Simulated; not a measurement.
**Hypothetical rock salt PdGe: response to strain**

The reference is PdGe in the rock salt structure (space group Fm-3m, No. 225; a hypothetical phase, not in the database extracts checked).

```xyz
2
Lattice="0.0000 2.5830 2.5830 2.5830 0.0000 2.5830 2.5830 2.5830 0.0000" Properties=species:S:1:pos:R:3 pbc="T T T"
Ge     0.0000     0.0000     0.0000
Pd     2.5830     2.5830     2.5830
```

Cartesian axes are those of the cell as printed.

Strains are applied to the cell and any free atomic positions relax; under biaxial strain the out-of-plane vector relaxes too; under stress the whole cell relaxes.

The values are results of DFT with r2SCAN, PAW potentials and a 500 eV plane-wave cutoff, no spin-orbit coupling, not measurements.

Notes on the quantities. pressure: mean of the normal stresses, compression positive.

```tsv
change	space group	shortest interatomic distance	pressure
base	Fm-3m (No. 225)	2.583 Å	0.0 GPa
biaxial strain +0.87 %, plane normal [001], relaxed out of plane	I4/mmm (No. 139)	2.560 Å	-0.9 GPa
biaxial strain +2.34 %, plane normal [001], relaxed out of plane	I4/mmm (No. 139)	2.526 Å	-2.2 GPa
biaxial strain −1.71 %, plane normal [110], relaxed out of plane	Immm (No. 71)	2.539 Å	0.5 GPa
uniaxial strain ε_xx = +3.46 %	I4/mmm (No. 139)	2.583 Å	-3.5 GPa
uniaxial strain ε_xx = +4.61 %	I4/mmm (No. 139)	2.583 Å	-4.4 GPa
uniaxial strain ε_zz = −0.40 %	I4/mmm (No. 139)	2.573 Å	0.5 GPa
tensor shear ε_yz = +0.73 %	Immm (No. 71)	2.583 Å	0.0 GPa
uniaxial stress, 5 GPa tension along z	I4/mmm (No. 139)	…	–
```

Q: What belongs in the blank?

A: 
- uniaxial stress, 5 GPa tension along z, shortest interatomic distance: 2.544 Å

Without a gap, meshes like the base's 16×16×16 leave anisotropic stresses uncertain by several tenths of a GPa, and small strain energies with them. The yz shear slightly lowers the computed energy, so the cubic base, held by its symmetry, may be unstable to shear; the difference is too small to settle on this mesh. Stability under load was not tested beyond the relaxation. All final runs are without spin polarisation.
